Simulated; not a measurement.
The reference is La$_{2}$O$_{3}$ (space group P-3m1, No. 164; a = 3.9061 Å, c = 6.0400 Å).

Perturbation: cell and atoms relaxed at a pressure of 3 GPa.

Levels (PAW): PBEsol (420 eV, no SOC); r2SCAN (500 eV, spin-orbit coupling left out); HSE06 (420 eV, no SOC).

One geometry, relaxed with PBEsol, under each level:

```json
[
 {"level": "PBEsol", "band gap": "3.77 eV", "lowest conduction level above the VBM at special points": "K 3.77 eV; M 3.81 eV; H 4.24 eV; Γ 4.33 eV", "pressure": "2.99 GPa"},
 {"level": "r2SCAN", "band gap": "4.23 eV", "lowest conduction level above the VBM at special points": "K 4.23 eV; M 4.32 eV; H 4.73 eV; Γ 4.91 eV", "pressure": "7.30 GPa"},
 {"level": "HSE06", "band gap": "?", "lowest conduction level above the VBM at special points": "?", "pressure": "–"}
]
```

### Question
Give the withheld HSE06 results.

### Answer

- HSE06, band gap: 5.29 eV
- HSE06, lowest conduction level above the VBM at special points: K 5.29 eV; M 5.41 eV; H 5.97 eV; Γ 6.16 eV

Single points use the geometry relaxed with PBEsol. Their cutoffs differ, which shifts pressures a little. The hybrid gap comes from the SCF mesh plus the semilocal run's edge points and a few special points and is an upper bound. Load acts through the strain it causes; cell and atoms are relaxed under it. No phonon test of stability was made.
